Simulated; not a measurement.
## A short convergence ladder for KInO₂ (R-3m, 4 atoms in the cell)

```xyz
4
Lattice="1.6533 0.9545 6.0943 -1.6533 0.9545 6.0943 0.0000 -1.9091 6.0943" Properties=species:S:1:pos:R:3 pbc="T T T"
K      0.0000     0.0000     9.1415
In     0.0000     0.0000     0.0000
O      0.0000     0.0000     4.9597
O      0.0000     0.0000    13.3233
```

Base method: LDA (PW92), default PAW files made with PBE (plane waves).

Base settings: basis.ecutwfc = 420 eV; kpoints.mp_grid.grid = 9 9 9; hamiltonian.xc = lda; hamiltonian.pseudopotentials = {kind: paw} (the program's default PAW files); scf.occupations.method = fixed.

Core times come from one kind of shared machine, to one figure; runs under 30 s give none.

**Zone-centre phonons against the cutoff**

In this ladder: phonons.method = dfpt; phonons.dielectric = true; phonons.rigid_motions = translations.

The mesh stays at the base's, so the ladder's end is converged at best in this setting alone.

Frequencies are those of the unrelaxed cell, without the LO-TO term of polar crystals.

Only quantities that move along the ladder and can be compared are tabulated.

ε∞ and Born charges come from denser meshes that the program picks itself.

| basis.ecutwfc | highest zone-centre frequency (cm⁻¹) | lowest optical frequency (cm⁻¹) | largest Born charge (mean of the diagonal) (e) | mean ε∞ | core time / last (rough) |
|---|---|---|---|---|---|
| 210 eV | 603.1 | 114.3 | 2.914 | 3.950 | 0.7 |
| 295 eV | 439.4 | 102.1 | 2.977 | 3.968 | 0.7 |
| 355 eV | 465.8 | 105.7 | 2.981 | 3.970 | 0.9 |
| 420 eV | 462.6 | 106.0 | 2.983 | 3.972 | 1 |

Coarsest basis.ecutwfc that holds the mean ε∞ within 0.01 of the last step, with all finer ones: 295 eV; the step before is off by 0.022.

Coarsest basis.ecutwfc that holds the largest Born charge (mean of the diagonal) within 0.01 e of the last step, with all finer ones: 295 eV; the step before is off by 0.069 e.

Coarsest basis.ecutwfc that holds the lowest optical frequency within 2 cm⁻¹ of the last step, with all finer ones: 355 eV; the step before is off by 3.9 cm⁻¹.

On the base run: the starting cell comes from a database of computed structures (which also holds hypothetical and non-ambient phases and stackings), without a prior relaxation at this level. Its lattice was rescaled by up to half a per cent. In the base run, with a pressure of about -4 GPa the cell is away from its equilibrium volume at this level.

Keys are those of the program.
